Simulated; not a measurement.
## Band edges of KNbO3 (Pm-3m) under biaxial stress in the (001) plane

Cell and atoms are relaxed with PBEsol to each stress (compression positive); bands and masses by PBEsol with spin-orbit coupling, rigid bands (plane waves, PAW). Strains are changes of length against the unloaded cell.

```cif
data_KNbO3
_chemical_formula_sum 'K1 Nb1 O3'
_space_group_name_H-M_alt 'P 1'
_space_group_IT_number 1
_cell_length_a 3.98649
_cell_length_b 3.98649
_cell_length_c 3.98649
_cell_angle_alpha 90.000
_cell_angle_beta 90.000
_cell_angle_gamma 90.000
loop_
_space_group_symop_operation_xyz
  'x, y, z'
loop_
_atom_site_label
_atom_site_type_symbol
_atom_site_fract_x
_atom_site_fract_y
_atom_site_fract_z
_atom_site_occupancy
K1 K 0.00000 0.00000 0.00000 1
Nb1 Nb 0.50000 0.50000 0.50000 1
O1 O 0.00000 0.50000 0.50000 1
O2 O 0.50000 0.00000 0.50000 1
O3 O 0.50000 0.50000 0.00000 1
```

```tsv
stress (GPa)	strain [001] (%)	strain [100] (%)	gap (eV)	mₑ* [001]	mₑ* [100]	mₕ* [001]	mₕ* [100]
-2.00	-0.16	0.44	1.469	0.47	0.45	2.3	1.90
-1.00	-0.08	0.22	1.478	0.46	0.45	2.1	1.95
0	0	0	1.486	0.46	0.46	2.0	2.0
1.00	0.08	-0.21	1.492	0.45	0.46	1.89	2.1
2.00	0.15	-0.42	1.497	0.44	0.46	1.79	2.1
```

[001] is the normal of the loaded plane; [010] strains as [100]. Masses are conductivity masses at 300 K in electron masses.

### Question
From the two loads next to zero, find the biaxial modulus and the ratio of out-of-plane to in-plane strain.

### Answer
Between -1.00 and 1.00 GPa the strain along [100] changes by -0.43 % and that along [001] by 0.16 %. The modulus is 2.00/0.0043 = 470 GPa and the ratio of the strains 0.37 (PBEsol, atoms relaxed). For a cubic (001) plane the ratio is 2C₁₂/C₁₁ and the modulus C₁₁ + C₁₂ − 2C₁₂²/C₁₁, which gives C₁₁ ≈ 420 GPa and C₁₂ ≈ 77 GPa.

### Question
How fast does the gap move on either side of zero load?

### Answer
Under tension, (1.469 − 1.486) eV over -2.00 GPa, or about -3.9 eV per unit strain; under compression, (1.497 − 1.486) eV over 2.00 GPa, or about -2.6 eV per unit strain. The gap moves more under tension than under an equal compression; band edges are resolved to about 0.0016 eV, so the difference between the two slopes is only roughly known.

Masses are those of dilute carriers in rigid bands with one relaxation time, without polarons. Third decimals of gaps are kept for the arithmetic. Every relaxation keeps the starting phase (space group P4/mmm under this load), so a transition, a distortion that breaks the symmetry or fracture can't show.

KNbO3 (Pm-3m): a high-temperature phase held by its symmetry.
